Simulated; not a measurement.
For AlB2-type AlB₂, PBEsol-D3(BJ) (PAW) gives:

```
Quantity                              Result
------------------------------  ------------
equilibrium lattice constant a       2.976 Å
lattice parameter c                  3.226 Å
bulk modulus                         194 GPa
cohesive energy                 6.05 eV/atom
```

**Question.** What does r²SCAN (plane waves, PAW) give for the same quantities?

**Answer.** 
- lattice constant a: 2.993 Å (rises by 0.6 %)
- lattice parameter c: 3.270 Å (grows by 1.4 %)
- bulk modulus: 187 GPa (shrinks by 3.6 %)
- cohesive energy: 5.37 eV/atom (drops by 0.68 eV/atom)

For comparison: lattice constant a 3.006 Å (measured, 300 K, no zero-point or thermal correction, Al-deficient sample, Al0.89B2; as tabulated in Loa et al. (2002), arXiv:cond-mat/0206051); lattice parameter c 3.255 Å (measured, 300 K, no zero-point or thermal correction, Al-deficient sample, Al0.89B2; as tabulated in Loa et al. (2002), arXiv:cond-mat/0206051); bulk modulus 170 ± 1 GPa (measured, 300 K, no zero-point or thermal correction, Al-deficient sample, Al0.89B2; as tabulated in Loa et al. (2002), arXiv:cond-mat/0206051).

Changes are worked out from the printed values.

Unless a cell is named, each level is at its own relaxed cell (PBEsol-D3(BJ) 8.25, r²SCAN 8.45 Å³/atom).

The program's density-functional and Hartree–Fock values are scalar-relativistic unless marked +SOC, with PAW data made under PBE.

The program is a first-principles code.
